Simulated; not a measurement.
Start from LiF in the rock salt structure (space group Fm-3m, No. 225; a = 4.068 Å). Axes: x, y, z lie along the cube axes.

All numbers come from PBE (plane waves to 420 eV, PAW, scalar-relativistic without spin-orbit coupling).

It is then changed as follows: a pure shear with ε_xy = ε_yx = 0.0143; the atoms relax in the strained cell.

**Question.** Predict the stress tensor and what it implies for the stiffness.

**Answer.** Stress of the strained cell less that of the base (GPa, compression positive):
```
   0.05   -1.73    0.00
  -1.73    0.05    0.00
   0.00    0.00   -0.03
```

Then −Δσ/γ with γ = 2ε = 0.0286 gives secant stiffness values (nonlinear terms included at this strain): C66 ≈ 60 GPa.

Stability against distortions was not tested.

The program is an electronic-structure code.
